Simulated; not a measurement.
The reference is BP in the zinc blende structure (space group F-43m, No. 216).

```yaml
crystal:
  lattice:
    - [0.00000, 2.26820, 2.26820]
    - [2.26820, 0.00000, 2.26820]
    - [2.26820, 2.26820, 0.00000]
  atoms:
    - { symbol: P, position: [0.75000, 0.75000, 0.75000] }
    - { symbol: B, position: [0.00000, 0.00000, 0.00000] }
```

Cartesian axes are those of the cell as printed.

The values are results of r2SCAN/PAW, no spin-orbit coupling, earlier PAW set, not measurements.

Free-standing slabs (2 atom(s) a layer) normal to [110] with 15 Å of vacuum; in-plane cell held at bulk.

One change was made to it. Results:

```tsv
quantity	base	after
shortest interatomic distance	3.712 bohr	3.496 bohr
band gap	1.41 eV	1.64 eV
```

Task: Which change produced these results?
(A) 2 layers
(B) 4 layers
(C) 3 layers
(D) 7 layers

Result: A, 2 layers. For comparison, the band gap in the other runs: 3 layers gives zero; 7 layers gives 0.48 eV; 4 layers gives 0.87 eV.

No phonon test of stability was made. The final runs are not spin-polarised. A zero or small gap of BP can be the functional's error rather than a property of the material.
